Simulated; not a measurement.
Unnamed-code run on CoO (R3m, 4 atoms in the cell): self-consistent single point.

Computed with PBE, harder PAW files (source: dft) (plane waves; the unnamed code).

The change in words: lattice scaled by 0.98; basis.ecutwfc: 420 eV → 510 eV; hamiltonian.pseudopotentials: {kind: paw} (the program's default PAW files) → {kind: paw, source: dft}. Reference geometry:
```
CoO
1.0
    4.23870     2.11935     2.11935
    2.11935     4.23870     2.11935
    2.11935     2.11935     4.23870
Co O
2 2
Direct
  0.00341   0.00341   0.00341
  0.50000   0.50000   0.50000
  0.25000   0.25000   0.25000
  0.75000   0.75000   0.75000
```
Moments meant for the start (each program seeds them in its own way; μB, in the order of the atoms Co Co O O): 3.0 -3.0 0.0 0.0.

Reference input (self-consistent single point, DFT, PBE, plane waves, PAW files): basis.ecutwfc = 420 eV; kpoints.mp_grid.grid = 8 8 8; hamiltonian.xc = pbe; hamiltonian.pseudopotentials = {kind: paw} (the program's default PAW files); magnetization.spin_polarized = true; scf.occupations.method = fermi_dirac; scf.occupations.width = 0.05 eV. This run's input differs from it in these lines:

Unnamed-code input:
```diff
@@ -3,5 +3,5 @@
   lattice:
-    - [4.23870000, 2.11935000, 2.11935000]
-    - [2.11935000, 4.23870000, 2.11935000]
-    - [2.11935000, 2.11935000, 4.23870000]
+    - [4.15392600, 2.07696300, 2.07696300]
+    - [2.07696300, 4.15392600, 2.07696300]
+    - [2.07696300, 2.07696300, 4.15392600]
   atoms:
@@ -12,3 +12,3 @@
 basis:
-  ecutwfc: 420.0
+  ecutwfc: 510.0
 kpoints:
@@ -17,3 +17,3 @@
   xc: pbe
-  pseudopotentials: { kind: paw }
+  pseudopotentials: { kind: paw, source: dft }
 magnetization:
```

Output (repeated stretches shortened):

```
SCF iter   1: F=—  HF=-11381.870876 eV  |F-HF|=—  |Δ(HF+E_count)|=         —  Δρ=1.29e-1 (↑1.29e-1 ↓1.28e-1)  dr2=1.32e1  dr2_m=1.57e0  M=0.006 μB ∫|m|=4.018 μB  β_m=0.30  ethr=3.10e-3  ⟨swp⟩=4.6  Hψ=14263  notcnv=0  defer=35
Mixer restart at iter 1: flushing history
all-band conjugate gradients solve this SCF's bands
preconditioner: auto → Kerker (q_TF=auto, 2.844 Å⁻¹)
   [... lines left out ...]
SCF iter  17: F=—  HF=-11381.570927 eV  |F-HF|=—  |Δ(HF+E_count)|=   1.10e-8  Δρ=4.66e-6 (↑4.31e-6 ↓4.66e-6)  dr2=1.80e-8  dr2_m=1.57e-9  M=0.001 μB ∫|m|=5.067 μB  β_m=0.92  ethr=7.69e-11  ⟨swp⟩=2.0  Hψ=6903  notcnv=0  defer=397
SCF iter  18: F=-11381.570927 eV  HF=-11381.570927 eV  |F-HF|=6.17e-9  |Δ(HF+E_count)|=  8.95e-10  Δρ=2.42e-6 (↑2.42e-6 ↓2.40e-6)  dr2=7.03e-9  dr2_m=7.08e-10  M=0.001 μB ∫|m|=5.067 μB  ethr=3.92e-11  ⟨swp⟩=6.5  Hψ=15452  notcnv=0
SCF 1 converged in 18 iterations: F = -11381.570927 eV  dr2 = 7.03e-9
Magnetization: 0.0006 μB (23.0003 up, 22.9997 down)
Absolute magnetization: 5.0682 μB (∫|ρ↑−ρ↓|, with the PAW one-centre terms)
Spin contamination: 2.4322 ħ² per cell (⟨S²⟩ above its minimum at these occupations)
Per-site moments (μB) at R_I (Å): [(2.334503258308168, 0.8452394496713536), (-2.342967911271605, 0.8567472375), (-0.010132265288811636, 0.8567472375), (0.01018989959199072, 0.8452394496713536)]
Free energy (F): -11381.570927 eV
Internal energy: -11381.513557 eV  (E = F + TS)
E sigma→0 (E₀):  -11381.542242 eV
Entropy (-TS):   -0.057370 eV (-14.342 meV/atom)
Fermi energy:    15.658854 eV
--- Forces (eV/Å), atoms counted from 1 ---
  atom   1  Co    -0.34902429    -0.34902429    -0.34902429
  atom   2  Co     0.17506562     0.17506562     0.17506562
   [... lines left out ...]
  atom   4  O      0.09348789     0.09348789     0.09348789
--- Stress (GPa, compression-positive) ---
       11.236935       3.941230       3.941230
        3.941230      11.236935       3.941230
        3.941230       3.941230      11.236935
  P = ⅓ Tr σ = 11.2369 GPa (112.369 kbar)
  The stress holds the Pulay correction. Without it, at fixed plane waves, as pw.x and ABINIT print it: P = -76.4249 GPa
```

The run converged in 18 iterations. Against the reference run the pressure goes from -1.08 to 11.24 GPa and the largest force goes from 0.546 to 0.605 eV/Å.

The starting cell has typed, rounded lattice constants, without a prior relaxation at this level. Its lattice was rescaled by up to half a per cent. One atom was moved a little off its site on purpose. For this run, on top of that: lattice scaled by 0.98. The magnetic order is the one reached from the typed start; others were not searched systematically. The unnamed code's pressure includes its estimate of the finite-basis (Pulay) stress. Without the estimate this run gives -76.42 GPa. The cutoff lies below the one recommended for these files.
